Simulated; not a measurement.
MgO (Immm), PBEsol, rigid bands: Condition of this run: uniaxial stress along [110] of -2 GPa (compression positive) (the target of the relaxation). band gap 4.55 eV, N_c = 5.18e18 cm⁻³ and N_v = 1.29e20 cm⁻³ at 300 K, conductivity masses along y (a = (0.01, 2.11, 2.10) Å; b = (2.11, 0.01, 2.10) Å; c = (2.12, 2.12, 0.00) Å) of 0.349 mₑ (electrons) and 2.07 mₑ (holes). Take k_BT = 0.02585 eV.

Problem. What thermal injection velocity √(2k_BT/πm) limits a ballistic channel along the direction named?

Solution. 9.11e6 cm/s for electrons and 3.74e6 cm/s for holes, a ratio of √(m_h/m_e) = 2.44, for dilute carriers.

Problem. Find the intrinsic carrier density and the intrinsic Fermi level.

Solution. n_i = √(N_c N_v) exp(−E_g/2k_BT) = 2.58e19 × exp(−88.00) = 1.6e-19 cm⁻³. The level lies (k_BT/2) ln(N_v/N_c) = 42 meV from mid-gap (positive towards the conduction band). Each 0.1 eV added to the gap lowers n_i by a factor of 6.9.

Problem. A film of it is 5 nm thick, with its normal along the direction named. Estimate the confinement energies in an infinite well.

Solution. ħ²π²/(2m t²) = 0.376 eV·nm²/(m/mₑ × t²) gives 43.1 meV for electrons and 7.27 meV for holes, so the gap would widen to about 4.60 eV. Finite barriers and nonparabolic bands lower this, and with several valleys or bands the heaviest mass along the normal sets the lowest level, not this average.

Rigid, parabolic bands with the computed gap; masses take one relaxation time for all states. Spin-orbit coupling is left out.
